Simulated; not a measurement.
Starting geometry of a relaxation of a model of amorphous Li₂₉P₁₀O₃₅N₃, as a machine-learned potential (CHGNet) left it. It is a model cell: composition and starting density were chosen by hand, and all elements were melted together.

```
Li29N3O35P10
1.0
    9.40582     0.00000     0.00000
    0.00000     9.40582     0.00000
    0.00000     0.00000     9.40582
Li P O N
29 10 35 3
Direct
  0.39626   0.24334   0.43823
  0.34129   0.56660   0.31262
  0.95458   0.64337   0.01880
  0.51564   0.57304   0.66445
  0.93359   0.59528   0.45672
  0.22654   0.71537   0.48478
  0.21134   0.68345   0.09223
  0.77792   0.35685   0.59891
  0.66579   0.72851   0.39391
  0.94918   0.16035   0.70785
  0.57072   0.26271   0.75388
  0.61781   0.25283   0.16464
  0.26019   0.16164   0.81295
  0.39522   0.41355   0.06680
  0.72188   0.09505   0.59870
  0.26241   0.93073   0.35704
  0.75019   0.88513   0.09618
  0.44149   0.77938   0.17309
  0.82250   0.37295   0.86970
  0.82645   0.44110   0.22328
  0.15787   0.04126   0.58909
  0.12117   0.27786   0.04990
  0.06352   0.79247   0.25088
  0.40770   0.72475   0.89545
  0.98529   0.11016   0.25355
  0.34835   0.06137   0.12691
  0.80771   0.08388   0.88609
  0.10480   0.82289   0.79572
  0.69822   0.77331   0.81563
  0.09154   0.45544   0.25951
  0.17164   0.47996   0.84796
  0.57564   0.45107   0.42487
  0.13088   0.37148   0.55399
  0.65152   0.55960   0.98768
  0.45440   0.92168   0.64543
  0.51019   0.01526   0.92231
  0.95522   0.87380   0.50924
  0.57148   0.01029   0.35042
  0.05148   0.99682   0.00284
  0.23163   0.62696   0.88555
  0.05425   0.96426   0.40689
  0.04964   0.76708   0.59466
  0.60130   0.87597   0.26276
  0.50074   0.37908   0.29692
  0.85549   0.78303   0.41557
  0.01641   0.46582   0.89736
  0.26545   0.74946   0.27714
  0.99107   0.58311   0.22289
  0.50286   0.15593   0.00898
  0.57457   0.95846   0.52173
  0.06386   0.82912   0.02686
  0.75476   0.68585   0.01472
  0.89963   0.03657   0.06491
  0.70900   0.42037   0.05688
  0.22774   0.23943   0.55881
  0.31263   0.90532   0.56873
  0.18493   0.48096   0.67641
  0.41980   0.06673   0.32417
  0.68537   0.12335   0.34123
  0.97750   0.33084   0.58457
  0.66142   0.95199   0.91440
  0.73888   0.47308   0.40722
  0.50034   0.59808   0.04356
  0.50704   0.60008   0.44975
  0.87924   0.97692   0.61014
  0.54804   0.36037   0.56144
  0.22313   0.45840   0.16174
  0.76136   0.22373   0.75138
  0.50592   0.78086   0.71173
  0.00309   0.31914   0.23472
  0.64755   0.53695   0.82295
  0.15431   0.07687   0.10990
  0.26273   0.35264   0.89710
  0.41157   0.90508   0.99709
  0.08131   0.04354   0.84217
  0.45457   0.05267   0.75776
  0.14862   0.47815   0.42154
```

Computed with PBE, scalar-relativistic without spin-orbit coupling (plane waves to 420 eV, PAW). Sampling: the zone centre alone; Fermi-Dirac width 0.02 eV; no spin polarisation. The cell is held.

Neighbours within Li-Li 2.86 Å, Li-P 2.61 Å, Li-O 2.40 Å, Li-N 2.39 Å, P-P 2.50 Å, P-O 1.86 Å, P-N 2.14 Å, O-O 1.58 Å, O-N 1.64 Å, N-N 1.70 Å count as bonded. Two cations that share two anions don't count as bonded, nor two that share one unless they lie closer than Li-Li 2.78 Å, Li-P 2.54 Å, P-P 2.29 Å.

Problem. What does the relaxation do?

Solution. The energy falls by 13 meV/atom in 39 steps, and the largest force component goes from 0.73 to 0.016 eV/Å. Self-consistency was reached. Stress components of up to 1.3 GPa stay. Mean coordination at one set of cut-offs (metal atoms count anions alone where O, N, F or Cl are present): Li 3.79 to 3.76, P 4.00 to 4.00, O 3.94 to 3.91, N 4.00 to 4.00.

Problem. Which 6 atoms move most, and how (Å, apart from the cell's own change and a common shift)?

Solution. 
| atom | dx | dy | dz |
|---|---|---|---|
| O45 | -0.45 | -0.32 | 1.35 |
| O41 | -0.88 | -0.73 | -0.30 |
| O55 | -0.79 | -0.13 | 0.64 |
| Li19 | 0.44 | 0.37 | -0.85 |
| Li25 | -0.82 | -0.47 | 0.13 |
| Li27 | -0.32 | 0.75 | 0.49 |
